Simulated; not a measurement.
System: MgSe (P6₃mc, No. 186, 4 atoms in the cell; start mp-1018040; a measured phase of this formula has another space group). Method: G0W0@PBEsol+SOC (hard PAW, contour deformation, complete-basis limit, spin–orbit shift from PBEsol).

Settings: largest k mesh 6×6×2 (not extrapolated in the mesh).

Cell (relaxed with PBEsol):

```cif
data_Mg2Se2
_chemical_formula_sum 'Mg2 Se2'
_space_group_name_H-M_alt 'P63mc'
_space_group_IT_number 186
_space_group_name_Hall 'P 6c -2c'
_cell_length_a 4.21925
_cell_length_b 4.21925
_cell_length_c 6.78482
_cell_angle_alpha 90.000
_cell_angle_beta 90.000
_cell_angle_gamma 120.000
loop_
_atom_site_label
_atom_site_type_symbol
_atom_site_symmetry_multiplicity
_atom_site_Wyckoff_symbol
_atom_site_fract_x
_atom_site_fract_y
_atom_site_fract_z
_atom_site_occupancy
Mg1 Mg 2 b 0.66667 0.33333 0.49769 1
Se1 Se 2 b 0.33333 0.66667 0.37731 1
```

**Question.** Give the computed band gap.

**Answer.** 
band gap: 4.05 eV

Note: spin–orbit coupling enters as the shift of the gap found with a semilocal functional.

Computed values are for the static lattice.

It cost very roughly 4 core-hours of CPU time.

A start named mp-… is a Materials Project structure, which need not be a measured phase.
